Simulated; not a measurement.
The structure below was relaxed with PBE (PAW; 420 eV plane waves; spin-orbit coupling left out).

Space group Fddd, origin choice 1 (No. 70); a = 4.924 Å, b = 8.223 Å, c = 9.181 Å, α = 90.00°, β = 90.00°, γ = 90.00°

```csv
atom,site,symmetry,x,y,z
Pd,16f,.2.,0.0000,0.3302,0.0000
Ti,8a,222,0.0000,0.0000,0.0000
```

Question: Write out a cell with all atoms.

Answer: 
```cif
data_Pd16Ti8
_chemical_formula_sum 'Pd16 Ti8'
_space_group_name_H-M_alt 'P 1'
_space_group_IT_number 1
_cell_length_a 4.92373
_cell_length_b 8.22257
_cell_length_c 9.18076
_cell_angle_alpha 90.000
_cell_angle_beta 90.000
_cell_angle_gamma 90.000
loop_
_space_group_symop_operation_xyz
  'x, y, z'
loop_
_atom_site_label
_atom_site_type_symbol
_atom_site_fract_x
_atom_site_fract_y
_atom_site_fract_z
_atom_site_occupancy
Pd1 Pd 0.50000 0.16984 0.00000 1
Pd2 Pd 0.50000 0.83016 0.00000 1
Pd3 Pd 0.75000 0.08016 0.25000 1
Pd4 Pd 0.75000 0.41984 0.25000 1
Ti1 Ti 0.00000 0.00000 0.00000 1
Ti2 Ti 0.75000 0.75000 0.25000 1
Pd5 Pd 0.50000 0.66984 0.50000 1
Pd6 Pd 0.50000 0.33016 0.50000 1
Pd7 Pd 0.75000 0.58016 0.75000 1
Pd8 Pd 0.75000 0.91984 0.75000 1
Ti3 Ti 0.00000 0.50000 0.50000 1
Ti4 Ti 0.75000 0.25000 0.75000 1
Pd9 Pd 0.00000 0.16984 0.50000 1
Pd10 Pd 0.00000 0.83016 0.50000 1
Pd11 Pd 0.25000 0.08016 0.75000 1
Pd12 Pd 0.25000 0.41984 0.75000 1
Ti5 Ti 0.50000 0.00000 0.50000 1
Ti6 Ti 0.25000 0.75000 0.75000 1
Pd13 Pd 0.00000 0.66984 0.00000 1
Pd14 Pd 0.00000 0.33016 0.00000 1
Pd15 Pd 0.25000 0.58016 0.25000 1
Pd16 Pd 0.25000 0.91984 0.25000 1
Ti7 Ti 0.50000 0.50000 0.00000 1
Ti8 Ti 0.25000 0.25000 0.25000 1
```
This is the conventional cell.

No phonon test of stability was made. The final runs are not spin-polarised. The cell was made from TiSi2 by this change: Si → Pd; the result is a hypothetical phase, not in the database extracts checked.
